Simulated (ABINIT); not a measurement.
**ABINIT run on TiZn (Pm-3m, 2 atoms in the cell): self-consistent single point**

Method: LDA (PW92), PAW (JTH v2.0 LDA PAW) (plane waves; ABINIT).

The input file:

```
# TiZn, JTH v2.0 LDA PAW
pp_dirpath "./"
pseudos "Ti.LDA_PW-JTH.xml, Zn.LDA_PW-JTH.xml"
acell 3.1331210000 3.1331210000 3.1331210000 Angstrom
rprim
         1.0000000000    0.0000000000    0.0000000000
         0.0000000000    1.0000000000    0.0000000000
         0.0000000000    0.0000000000    1.0000000000
natom 2
ntypat 2
znucl 22 30
typat 1 2
xred
         0.5000000000    0.5000000000    0.5000000000
         0.0000000000    0.0000000000    0.0000000000
ecut 30
pawecutdg 60
pawxcdev 0
occopt 7
tsmear 0.00367493
nband 17
kptopt 1
ngkpt 5 5 5
nshiftk 1
shiftk 0 0 0
nstep 60
tolvrs 1.0e-12
prtwf 0
prtden 0
enunit 1
```

The program printed (abridged):

```
 Symmetries : space group Pm -3 m (#221); Bravais cP (primitive cubic)

 -outvars: echo values of preprocessed input variables --------
            acell      5.9207406312E+00  5.9207406312E+00  5.9207406312E+00 Bohr
             ecut      3.00000000E+01 Hartree
           enunit           1
              ixc       -1012
         kptrlatt        5    0    0      0    5    0      0    0    5
          kptrlen      2.96037032E+01
            natom           2
            nband          17
            ngfft          30      30      30
          ngfftdg          45      45      45
             nkpt          10
            nstep          60
             nsym          48
           ntypat           2
           occopt           7
        pawecutdg      6.00000000E+01 Hartree
         pawxcdev           0
          spgroup         221
           tolvrs      1.00000000E-12
           tsmear      3.67493000E-03 Hartree
            typat      1  2
           useylm           1
             xred      5.0000000000E-01  5.0000000000E-01  5.0000000000E-01
                       0.0000000000E+00  0.0000000000E+00  0.0000000000E+00
            znucl       22.00000   30.00000

== DATASET  1 ==================================================================

 Real(R)+Recip(G) space primitive vectors, cartesian coordinates (Bohr,Bohr^-1):
 R(1)=  5.9207406  0.0000000  0.0000000  G(1)=  0.1688978  0.0000000  0.0000000
 R(2)=  0.0000000  5.9207406  0.0000000  G(2)=  0.0000000  0.1688978  0.0000000
 R(3)=  0.0000000  0.0000000  5.9207406  G(3)=  0.0000000  0.0000000  0.1688978
 Unit cell volume ucvol=  2.0755257E+02 bohr^3
 Angles (23,13,12)=  9.00000000E+01  9.00000000E+01  9.00000000E+01 degrees

 Coarse grid specifications (used for wave-functions):

 getcut: wavevector=  0.0000  0.0000  0.0000  ngfft=  30  30  30
         ecut(hartree)=     30.000   => boxcut(ratio)=   2.05504

 Fine grid specifications (used for densities):

 getcut: wavevector=  0.0000  0.0000  0.0000  ngfft=  45  45  45
         ecut(hartree)=     60.000   => boxcut(ratio)=   2.13126

   7.73083243E+02                                ecore*ucvol(ha*bohr**3)

_setup2: Arith. and geom. avg. npw (full set) are    1630.760    1630.749

--- !BeginCycle
solver: {iscf: 17, nstep: 60, nline: 4, wfoptalg: 10, }
tolerances: {tolvrs: 1.00E-12, }
...

     iter   Etot(hartree)      deltaE(h)  residm     nres2
 ETOT  1  -120.47907360514    -1.205E+02 4.820E+01 1.350E+01
 ETOT  2  -123.39208549743    -2.913E+00 4.310E-01 5.397E+01
 ETOT  3  -123.32266318763     6.942E-02 2.993E-02 2.337E+01
 ETOT  4  -123.26374048287     5.892E-02 4.304E-02 6.534E-01
 ETOT  5  -123.26642260995    -2.682E-03 8.223E-02 8.991E-01
 ETOT  6  -123.26443321398     1.989E-03 1.878E-03 7.880E-02
   [... 12 lines left out ...]
 ETOT 19  -123.26443941667    -1.971E-11 1.518E-03 7.809E-10
 ETOT 20  -123.26443941668    -4.889E-12 1.160E-03 3.484E-10
 ETOT 21  -123.26443941668    -8.811E-13 1.431E-03 1.960E-11
 ETOT 22  -123.26443941668     2.274E-13 1.093E-03 1.409E-12
 ETOT 23  -123.26443941668     3.126E-13 1.251E-03 5.312E-13

 At SCF step   23       nres2   =  5.31E-13 < tolvrs=  1.00E-12 =>converged.

 Cartesian components of stress tensor (hartree/bohr^3)
  sigma(1 1)=  2.76826242E-04  sigma(3 2)=  0.00000000E+00
  sigma(2 2)=  2.76826242E-04  sigma(3 1)=  0.00000000E+00
  sigma(3 3)=  2.76826242E-04  sigma(2 1)=  0.00000000E+00

 ----iterations are completed or convergence reached----

 reduced coordinates (array xred) for    2 atoms
       0.500000000000      0.500000000000      0.500000000000
       0.000000000000      0.000000000000      0.000000000000
 cartesian forces (eV/Angstrom) at end:
    1     -0.00000000000000    -0.00000000000000    -0.00000000000000
    2     -0.00000000000000    -0.00000000000000    -0.00000000000000
 frms,max,avg= 0.0000000E+00 0.0000000E+00   0.000E+00  0.000E+00  0.000E+00 e/A
 length scales=  5.920740631193  5.920740631193  5.920740631193 bohr
              =  3.133121000000  3.133121000000  3.133121000000 angstroms
 Fermi (or HOMO) energy (eV) =   9.37243   Average Vxc (eV)= -11.25661
 Eigenvalues (   eV  ) for nkpt=  10  k points:
 kpt#   1, nband= 17, wtk=  0.00800, kpt=  0.0000  0.0000  0.0000 (reduced coord)
 -47.05630  -23.53270  -23.53270  -23.53270    0.81609    1.85989    1.85989    2.31590
   2.31590    2.31590    8.76516    8.76516   11.44071   11.44071   11.44071   15.59429
  15.59429
 prteigrs : prtvol=0 or 1, do not print more k-points.

--- !EnergyTerms
comment             : Components of total free energy in Hartree
kinetic             :  1.43505295771204E+01
hartree             :  2.44882580487911E+01
xc                  : -5.05913220448161E+00
Ewald energy        : -8.85108214280394E+01
psp_core            :  3.72475876148802E+00
local_psp           : -8.78703914737992E+01
spherical_terms     :  1.56123599738271E+01
internal            : -1.23264438745094E+02
'-kT*entropy'       : -5.60114791115353E-07
total_energy        : -1.23264439305208E+02
total_energy_eV     : -3.35419597422170E+03
...

-Cartesian components of stress tensor (GPa)         [Pressure= -8.1445E+00 GPa]
- sigma(1 1)=  8.14450785E+00  sigma(3 2)=  0.00000000E+00
- sigma(2 2)=  8.14450785E+00  sigma(3 1)=  0.00000000E+00
- sigma(3 3)=  8.14450785E+00  sigma(2 1)=  0.00000000E+00

 Calculation completed.
```

The run converged in 23 iterations.

The starting cell comes from a database of computed structures (which also holds hypothetical and non-ambient phases and stackings), without a prior relaxation at this level. Its lattice was rescaled by up to half a per cent. With a pressure of about -8 GPa the cell is away from its equilibrium volume at this level.

Cost on one core of a shared machine: roughly 30 s.
